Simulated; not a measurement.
Band-edge transport in semiconductors and insulators: TlBr (Pm-3m) under several functionals (unnamed code with spin-orbit coupling). The PBE cell:

```xyz
2
Lattice="3.9798 0.0000 0.0000 0.0000 3.9798 0.0000 0.0000 0.0000 3.9798" Properties=species:S:1:pos:R:3 pbc="T T T"
Tl     0.0000     0.0000     0.0000
Br     1.9899     1.9899     1.9899
```

```json
[
 {"Functional": "PBE", "cell relaxed with": "PBE+d3bj", "volume (Å³/atom)": "31.52", "band gap": "1.25 eV", "electron conductivity mass": "0.32 mₑ", "hole conductivity mass": "0.43 mₑ", "Seebeck coefficient, n-type 1e19 cm⁻³": "-159 μV/K"},
 {"Functional": "PBEsol", "cell relaxed with": "PBEsol+d3bj", "volume (Å³/atom)": "28.36", "band gap": "0.63 eV", "electron conductivity mass": "0.27 mₑ", "hole conductivity mass": "0.29 mₑ", "Seebeck coefficient, n-type 1e19 cm⁻³": "-142 μV/K"},
 {"Functional": "r2SCAN", "cell relaxed with": "r2SCAN+d4", "volume (Å³/atom)": "31.79", "band gap": "1.62 eV", "electron conductivity mass": "0.33 mₑ", "hole conductivity mass": "0.46 mₑ", "Seebeck coefficient, n-type 1e19 cm⁻³": "-162 μV/K"},
 {"Functional": "HSE06", "cell relaxed with": "PBEsol+d3bj", "volume (Å³/atom)": "28.36", "band gap": "1.32 eV", "electron conductivity mass": "0.27 mₑ", "hole conductivity mass": "0.30 mₑ", "Seebeck coefficient, n-type 1e19 cm⁻³": "-141 μV/K"}
]
```

For the band gap, PBE gives 1.25 eV and HSE06 1.32 eV: PBE lies 5 % below.

The PBE and HSE06 rows stand on cells whose volumes differ by 11.1 %, so the difference holds the effect of the cell as well as that of the functional.

Masses are for dilute carriers at 300 K, harmonic means over directions unless an axis is named. Seebeck coefficients are for the stated density at 300 K, with one relaxation time for all states and whether or not that doping can be reached.

PBEsol with a dispersion correction tends to overbind, so the cell can be several per cent short, in bad cases over ten, which can narrow or widen a gap, depending on the compound. For TlBr (Pm-3m), the smaller PBEsol cell goes with a smaller gap than PBE gives on its own cell.
